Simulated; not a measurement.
The reference is CdCu₂GeSe₄ (space group I-42m, No. 121).

```yaml
crystal:
  lattice:
    - [-2.86511, 2.86511, 5.51206]
    - [2.86511, -2.86511, 5.51206]
    - [2.86511, 2.86511, -5.51206]
  atoms:
    - { symbol: Ge, position: [0.50000, 0.50000, 0.00000] }
    - { symbol: Cu, position: [0.25000, 0.75000, 0.50000] }
    - { symbol: Cu, position: [0.75000, 0.25000, 0.50000] }
    - { symbol: Se, position: [0.40420, 0.40420, 0.53438] }
    - { symbol: Se, position: [0.59580, 0.13018, 0.00000] }
    - { symbol: Se, position: [0.86982, 0.86982, 0.46562] }
    - { symbol: Se, position: [0.13018, 0.59580, 0.00000] }
    - { symbol: Cd, position: [0.00000, 0.00000, 0.00000] }
```

Cartesian axes are those of the cell as printed.

Computed with DFT with PBEsol, PAW potentials and a 420 eV plane-wave cutoff, spin-orbit coupling left out.

Perturbation: every lattice vector is shortened by 2.25 %, atoms relaxed at fixed cell.

Q: Predict the stress tensor and what it implies for the stiffness.

A: Stress of the strained cell less that of the base (GPa, compression positive):
```
    5.4     0.0     0.0
    0.0     5.4     0.0
    0.0     0.0     5.2
```

Then B = −ΔP/(ΔV/V₀) with ΔV/V₀ = -0.0660 gives secant stiffness values (nonlinear terms included at this strain): B (at held cell shape, above the free-shape value) ≈ 81 GPa.

As a check, the harmonic strain energy −½ V₀ Δσ:ε is 25 meV/atom; the computed energy rise is 23 meV/atom.

Stability against distortions was not tested. The final runs are not spin-polarised.
